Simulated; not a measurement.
```xyz
36
Lattice="6.4141 0.0000 0.0000 -3.2070 5.5548 0.0000 0.0000 0.0000 27.2830" Properties=species:S:1:pos:R:3 pbc="T T T"
Ga    -0.0150     1.8799     9.1606
Ga    -1.5715     4.6278     9.1606
Ga     3.2070     1.8516     9.1323
Ga     1.5865     4.6018     9.1606
N      1.5918     0.9397     9.0194
N      0.0000     3.7032     8.7636
N      4.8044     0.9087     9.0194
N      3.2250     3.7063     9.0194
Cu     0.0000     0.0000    11.7199
Cu    -0.4629     2.3931    11.7333
Cu    -0.9031     4.7591    11.7333
Cu     1.8150     1.5579    11.5024
Cu     1.3660     3.9573    11.7333
Cu     4.1574     0.7928    11.5024
Cu     3.6488     3.2040    11.5024
Cu     2.7562     4.2270    13.7890
Cu     5.4896     1.0543    13.7890
Cu    -1.3901     3.4404    13.7811
Cu     1.3753     0.2734    13.7890
Cu     0.9226     2.6307    13.7811
Cu     0.4675     5.0384    13.7811
Cu     3.2070     1.8516    13.6294
Cu     1.8326     5.2903    15.8910
Cu     4.5815     2.1161    15.8567
Cu    -2.2907     4.4967    15.8910
Cu     0.4581     1.3226    15.8910
Cu     0.0000     3.7032    15.8635
Cu     2.7489     0.5290    15.8567
Cu     2.2907     2.9096    15.8567
Cu     0.0000     0.0000    18.0340
Cu    -0.4581     2.3806    18.0028
Cu    -0.9163     4.7612    18.0028
Cu     1.8326     1.5871    18.0053
Cu     1.3744     3.9677    18.0028
Cu     4.1233     0.7935    18.0053
Cu     3.6652     3.1742    18.0053
```

Computed with PBE+D3(BJ) (plane waves to 420 eV, PAW). Scalar-relativistic, without spin–orbit coupling. Its k-point mesh 6×6×1, Fermi–Dirac width 0.05 eV. A dipole correction is on.

Task: Name the layers and their stacking, and give its binding and band alignment.

Result: Cu-slab (√7×√7) on GaN-ML (2×2), twisted by 160.9° (the planes next to the gap being Ga/N below and Cu above; GaN-ML a predicted or substrate-bound sheet, here free; layers strained to one cell); relaxed from a spacing of 2.1 Å with the cell and the in-plane positions of the upper two Cu layers held; another start can end elsewhere.
```
Quantity                                                                                                                                                                   Value
----------------------------------------------------------------------------------  --------------------------------------------------------------------------------------------
step of the vacuum level across the stack (top less bottom)                                                                                                             +0.48 eV
in-plane strain of Cu-slab against the same thin slab relaxed alone                                                                                                       -2.6 %
interaction energy of the frozen layers                                                                                                                             -75.8 meV/Å²
interaction energy without the D3 term at this geometry                                                                                                             -21.1 meV/Å²
work functions of the lower and upper faces                                                                                                                     4.49 and 4.97 eV
estimate of the barrier from a rigid shift of the sheet's edges                     withheld, since binding this strong or this close can mix the sheet's bands with the metal's
work function of the free Cu-slab face                                                                                                                                   4.96 eV
electron barrier by the Schottky–Mott rule, from the layers frozen as in the stack                                                                                       2.21 eV
```

The Schottky–Mott electron barrier exceeds the frozen sheet's own PBE gap of 2.09 eV: the rule puts the metal's Fermi level below the sheet's valence band edge, not inside its gap.
